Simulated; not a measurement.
Consider Ti in the hcp (Mg type) structure (space group P6_3/mmc, No. 194; a = 2.9398 Å, c = 4.6540 Å; relaxed with 0.1 eV smearing). Axes: x lies along a and z along c of the hexagonal cell.

Level of theory: PBE/PAW, spin-orbit coupling left out.

Base values:

```
Quantity                         Result
-----------------------------  --------
Shortest interatomic distance  288.0 pm
```

One thing is altered: the cell is compressed by 2.50 % along x with no lateral relaxation, atoms relaxed at fixed cell.

Predict the new largest internal atomic displacement, shortest interatomic distance, energy relative to the base and stress.

The largest internal atomic displacement amounts to 0.028 Å; the shortest interatomic distance falls by 3.3 pm to 284.7 pm; the energy goes up by 5.8 meV/atom; the stress (xx, yy, zz, yz, xz, xy; compression positive) amounts to (4.4, 2.4, 1.9, 0.0, 0.0, 0.0) GPa.

The cells carry an imposed strain or load. No phonon test of stability was made. All final runs are without spin polarisation.
